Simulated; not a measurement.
System: MgCO3 (R-3c, No. 167). Method: r²SCAN+rVV10 (PAW).

Run with plane-wave cutoff 560 eV, 10×10×10 k mesh, Fermi–Dirac smearing 0.01 eV, scalar-relativistic PAW data made under PBE.

Cell (relaxed at this level):

```cif
data_C2Mg2O6
_chemical_formula_sum 'Mg2 C2 O6'
_space_group_name_H-M_alt 'P 1'
_space_group_IT_number 1
_cell_length_a 5.62426
_cell_length_b 5.62426
_cell_length_c 5.62426
_cell_angle_alpha 48.563
_cell_angle_beta 48.563
_cell_angle_gamma 48.563
loop_
_space_group_symop_operation_xyz
  'x, y, z'
loop_
_atom_site_label
_atom_site_type_symbol
_atom_site_fract_x
_atom_site_fract_y
_atom_site_fract_z
_atom_site_occupancy
Mg1 Mg 0.00000 0.00000 0.00000 1
Mg2 Mg 0.50000 0.50000 0.50000 1
C1 C 0.25000 0.25000 0.25000 1
C2 C 0.75000 0.75000 0.75000 1
O1 O 0.52765 0.97235 0.25000 1
O2 O 0.02765 0.75000 0.47235 1
O3 O 0.25000 0.52765 0.97235 1
O4 O 0.47235 0.02765 0.75000 1
O5 O 0.97235 0.25000 0.52765 1
O6 O 0.75000 0.47235 0.02765 1
```

Question: Give the computed smallest direct gap on the k points sampled, Γ–Γ gap, bulk modulus, pressure derivative B′ of the bulk modulus and band gap.

Answer: 
* **smallest direct gap on the k points sampled**: 6.39 eV
* **Γ–Γ gap**: 6.49 eV
* **bulk modulus**: 117 GPa
* **pressure derivative B′ of the bulk modulus**: 4.6
* **band gap**: 5.81 eV (indirect)

Note: the bulk modulus comes from volumes at which shape and atoms were relaxed.

Computing time: roughly 22 core-minutes.

The program is a quantum-chemistry and plane-wave code.
